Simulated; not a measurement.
Results of PBEsol (PAW) for TeO2 (Pbca, No. 61).

Numerical settings: plane-wave cutoff 520 eV, 6×6×4 k mesh (along the axes of the cell as run), Fermi–Dirac smearing 0.01 eV, scalar-relativistic PAW data made under PBE.

The cell is scaled about its equilibrium volume:

Shape and atoms are relaxed at each volume.

```
V (Å³/atom)  P (GPa)  direct gap at Γ (eV)
-----------  -------  --------------------
14.563          1.64                 2.019
14.867          0.72                 2.040
15.170          0.00                 2.074
15.474         -0.57                 2.108
15.777         -0.99                 2.148
```

The gap at Γ does not follow one straight line over these volumes.

Spin–orbit coupling is not included.

The program is a quantum-chemistry and plane-wave code.
